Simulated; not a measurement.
Zincblende AlN (not the stable wurtzite phase) under load, which lowers its symmetry to space group I-4m2, r2SCAN with spin-orbit coupling, rigid bands. Condition of this run: biaxial stress in (001) of -18 GPa (compression positive) (the target of the relaxation). Band gap 3.33 eV, N_c = 7.03e18 cm⁻³ and N_v = 2.23e19 cm⁻³ at 300 K, conductivity masses along z (a = (0.00, 2.41, 1.88) Å; b = (2.41, 0.00, 1.88) Å; c = (2.41, 2.41, 0.00) Å) of 0.323 mₑ (electrons) and 0.374 mₑ (holes). Take k_BT = 0.02585 eV.

A film of it is 3 nm thick, with its normal along the direction named. Estimate the confinement energies in an infinite well.

ħ²π²/(2m t²) = 0.376 eV·nm²/(m/mₑ × t²) gives 129 meV for electrons and 112 meV for holes, so the gap would widen to about 3.57 eV. Finite barriers and nonparabolic bands lower this, and with several valleys or bands the heaviest mass along the normal sets the lowest level, not this average.

Find the intrinsic carrier density and the intrinsic Fermi level.

n_i = √(N_c N_v) exp(−E_g/2k_BT) = 1.25e19 × exp(−64.41) = 1.3e-9 cm⁻³. The level lies (k_BT/2) ln(N_v/N_c) = 15 meV from mid-gap (positive towards the conduction band). Each 0.1 eV added to the gap lowers n_i by a factor of 6.9.

What thermal injection velocity √(2k_BT/πm) limits a ballistic channel along the direction named?

9.47e6 cm/s for electrons and 8.80e6 cm/s for holes, a ratio of √(m_h/m_e) = 1.08, for dilute carriers.

Rigid bands with the computed gap; masses take one relaxation time for all states. Geometry: cell and atoms relaxed with PBEsol.
